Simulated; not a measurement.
BaTe is modelled in the cubic space group Fm-3m (No. 225), the rock salt structure, Pearson symbol cF8. Lattice parameters: a = b = c = 6.9415 Å, α = β = γ = 90.00°. Ba on 4a has 6 Te at 3.471 Å (octahedral). Te on 4b sees 6 Ba at 3.471 Å (octahedral). (Neighbours: up to the widest gap in distance over summed covalent radii, below 1.35, at either atom; cation-cation and far metal-metal contacts left out.)
(The calculation used a cell of 2 atoms; values per cell refer to that cell.)

Levels: band masses from PBEsol with spin-orbit coupling, rigid bands; dielectric response from the program with LDA.

### Question
Estimate the Fröhlich constants and the polar-limited mobilities at 300 K.

### Answer
electrons: mass 0.36 mₑ, α = 1.29, about 72 cm²/(V·s) by Feynman's variational polaron with Hellwarth and Biaggio's mobility; holes: mass 0.50 mₑ, α = 1.51, about 43 cm²/(V·s) by Feynman's variational polaron with Hellwarth and Biaggio's mobility (ε∞ 6.4, static ε 12.7, LO 17.3 meV).

Model: isotropic Fröhlich coupling of one parabolic band to one effective longitudinal optical (LO) phonon, from the dielectric constants and phonon modes at the zone centre, chosen so that α equals the sum over the polar modes. Acoustic, nonpolar, intervalley and impurity scattering are left out, and they lower the mobility further; with several valleys or bands the averaged mass is a rough stand-in. Semilocal functionals tend to overestimate ε∞, which makes α low and the mobility high.

Formula and space group known from diffraction (Crystallography Open Database), not checked to be the room-temperature form: BaTe (Fm-3m).
